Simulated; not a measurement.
Defect: Ti-vacancy pair (Ti on one host Cu site, one Cu site vacant) in fcc Cu, neutral cell. Calculation: PBE, PAW (plane waves to 420 eV).

Cell of 32 host sites held at the relaxed PBE lattice; a 3×3×3 k-point mesh shifted by half a step; Fermi-Dirac width 0.10 eV, spin-restricted; finite-size errors left in. Static, classical nuclei. Forms of the defect that were not tried may lie lower. The start lies 0.080 eV above the lowest site run (PBE).

Barriers: single points on a 5×5×5 k-point mesh shifted by half a step at the bands' geometries.

The step: the Ti atom itself jumps into the vacancy (Ti-vacancy distance between ideal sites 2.57 Å throughout). Atoms about the jump, Cartesian Å from the middle of the jump, before and after:

| atom | x0 | y0 | z0 | x1 | y1 | z1 |
|---|---|---|---|---|---|---|
| Ti1 | 0.00 | -0.78 | -0.78 | 0.00 | 0.78 | 0.78 |
| Cu2 | -1.87 | 0.94 | -0.90 | -1.87 | 0.90 | -0.94 |
| Cu3 | -1.87 | -0.90 | 0.94 | -1.87 | -0.94 | 0.90 |
| Cu4 | 1.87 | -0.90 | 0.94 | 1.87 | -0.94 | 0.90 |
| Cu5 | 1.87 | 0.94 | -0.90 | 1.87 | 0.90 | -0.94 |
| Cu6 | 0.00 | 0.93 | -2.73 | 0.00 | 0.87 | -2.67 |
| Cu7 | 0.00 | 2.67 | -0.87 | 0.00 | 2.73 | -0.93 |
| Cu8 | 0.00 | -0.87 | 2.67 | 0.00 | -0.93 | 2.73 |
| Cu9 | 0.00 | -2.73 | 0.93 | 0.00 | -2.67 | 0.87 |
| Cu10 | -1.80 | -2.73 | -0.90 | -1.79 | -2.70 | -0.91 |
| Cu11 | -1.80 | -0.90 | -2.73 | -1.79 | -0.91 | -2.70 |
| Cu12 | 1.80 | -2.73 | -0.90 | 1.79 | -2.70 | -0.91 |
| Cu13 | 1.80 | -0.90 | -2.73 | 1.79 | -0.91 | -2.70 |
| Cu14 | -1.79 | 0.91 | 2.70 | -1.80 | 0.90 | 2.73 |
| Cu15 | -1.79 | 2.70 | 0.91 | -1.80 | 2.73 | 0.90 |
| Cu16 | 1.79 | 2.70 | 0.91 | 1.80 | 2.73 | 0.90 |
| Cu17 | 1.79 | 0.91 | 2.70 | 1.80 | 0.90 | 2.73 |
| Cu18 | 0.00 | -2.70 | -2.70 | 0.00 | -2.70 | -2.70 |
| Cu19 | 0.00 | 2.70 | 2.70 | 0.00 | 2.70 | 2.70 |
| Cu20 | -3.63 | -0.91 | -0.91 | -3.63 | -0.93 | -0.93 |
| Cu21 | -3.63 | 0.93 | 0.93 | -3.63 | 0.91 | 0.91 |

Predict the transition state.


| atom | x | y | z |
|---|---|---|---|
| Ti1 | 0.00 | 0.00 | -0.01 |
| Cu2 | -2.01 | 0.97 | -0.99 |
| Cu3 | -2.01 | -0.98 | 0.97 |
| Cu4 | 2.01 | -0.98 | 0.97 |
| Cu5 | 2.01 | 0.97 | -0.99 |
| Cu6 | 0.00 | 0.89 | -2.68 |
| Cu7 | 0.00 | 2.67 | -0.90 |
| Cu8 | 0.00 | -0.89 | 2.66 |
| Cu9 | 0.00 | -2.67 | 0.88 |
| Cu10 | -1.75 | -2.68 | -0.90 |
| Cu11 | -1.75 | -0.89 | -2.68 |
| Cu12 | 1.75 | -2.67 | -0.90 |
| Cu13 | 1.75 | -0.89 | -2.68 |
| Cu14 | -1.75 | 0.89 | 2.66 |
| Cu15 | -1.75 | 2.67 | 0.88 |
| Cu16 | 1.75 | 2.67 | 0.88 |
| Cu17 | 1.75 | 0.89 | 2.66 |
| Cu18 | 0.00 | -2.71 | -2.71 |
| Cu19 | 0.00 | 2.70 | 2.69 |
| Cu20 | -3.63 | -0.94 | -0.95 |
| Cu21 | -3.63 | 0.94 | 0.93 |
It lies 0.51 eV above the start and 0.51 eV above the end. The saddle point's order was not checked, and it lies on a symmetry element of the cell, where a band can be held.
